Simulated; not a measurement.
The parent structure is PbTiO3 in the cubic perovskite structure (space group Pm-3m, No. 221; a = 3.966 Å). Axes: x, y, z lie along the cube axes.

One thing is altered: a pure shear with ε_xz = ε_zx = 0.0249; the atoms relax in the strained cell.

Levels (PAW): PBE (420 eV, no spin-orbit coupling); r2SCAN (500 eV, scalar-relativistic without spin-orbit coupling); HSE06 (420 eV, scalar-relativistic without spin-orbit coupling); PBE+SOC (420 eV, with spin-orbit coupling).

One geometry, relaxed with PBE, under each level:

| level | band gap | lowest conduction level above the VBM at special points | hole mass | pressure |
|---|---|---|---|---|
| PBE | 1.55 eV | Z 1.55 eV; Γ 1.60 eV; S 1.63 eV; C₀ 3.19 eV | – | 1.9 kbar |
| r2SCAN | 1.85 eV | Z 1.85 eV; Γ 1.88 eV; S 1.92 eV; C₀ 3.46 eV | – | -41.7 kbar |
| HSE06 | 2.63 eV | Z 2.63 eV; Γ 2.69 eV; S 2.74 eV | – | – |
| PBE+SOC | 1.50 eV | Z 1.50 eV; Γ 1.57 eV; S 1.60 eV; C₀ 3.16 eV | 0.22 mₑ along k, 0.77 mₑ across (at S) | 1.4 kbar |

Single points use the geometry relaxed with PBE. Their cutoffs differ, which shifts pressures a little. HSE06 gaps are upper bounds (no full band path). Differences between runs with and without spin-orbit coupling are approximate. Spin-orbit coupling, missing from the scalar runs, can matter with Pb. Masses are band curvatures over ±0.01 Å⁻¹ around the edge. Along k means along the line from Γ to the band edge. Stability against distortions was not tested. The runs without spin-orbit coupling are not spin-polarised. Many cubic perovskites are stable only at high temperature; tilts and polar distortions were not tested. This is not the structure that PbTiO3 has at room temperature and ambient pressure. Labels are those of the standard path for the cell's own space group.
